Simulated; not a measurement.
## Al under a change: uniaxial stress, 2 GPa compression along x

The parent structure is Al in the fcc (Cu type) structure (space group Fm-3m, No. 225; a = 3.9937 Å; relaxed with 0.1 eV smearing). Axes: x, y, z lie along the cube axes.

The change: uniaxial stress, 2 GPa compression along x; all other stress components relax to zero.

The values are results of an electronic-structure code, r2SCAN, PAW, cutoff 500 eV, scalar-relativistic without spin-orbit coupling, not measurements. Γ-centred 28×28×28 mesh, Fermi–Dirac width 0.1 eV.

- Volume per atom = 15.82 Å³ (base 15.92 Å³)
- Space group = I4/mmm (No. 139) (base Fm-3m (No. 225))
- Shortest interatomic distance = 280.5 pm (base 282.4 pm)
- Energy relative to the base (free energy F) = +1.9 meV/atom
- Band gap = zero (base zero)
- Strain response (xx, yy, zz) = (−2.05, +0.71, +0.71) %
- Secant Young's modulus along x = 98 GPa
- Mean lateral Poisson ratio = 0.35

Cost of the whole job for the changed cell (relaxation, final SCF and bands): roughly 2.9 core-minutes.

Stability under load was not tested beyond the relaxation.
